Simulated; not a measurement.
Start from a 27-atom supercell of TaS2 in the CdI2 type structure (space group P-3m1, No. 164; a = 3.275 Å, c = 5.588 Å; layered, stacked along the Cartesian z axis) at its relaxed geometry.

Level of theory: PBEsol-D3(BJ) (PAW, spin-orbit coupling left out), earlier PAW set.

Base values:

Pressure: 0.0 GPa

Modification: a neutral Ta on a S site (antisite), atoms relaxed at fixed cell, starting from a slightly rattled geometry.

### Question
Predict the new pressure.

### Answer
The pressure goes from zero to -1.2 GPa.

### Question
Estimate the effect on the shift of the substituted atom off its lattice site.

### Answer
The shift of the substituted atom off its lattice site is 1.12 Å.

### Question
What does the calculation give for the largest displacement of a host atom from its site in the perfect cell after the change?

### Answer
The largest displacement of a host atom from its site in the perfect cell amounts to 0.23 Å.

In so small a cell the defect repeats every few ångströms: this is an ordered compound, not a dilute defect. All final runs are without spin polarisation. An odd electron count without spin: TaS2. The defect cell is not spin-polarised.
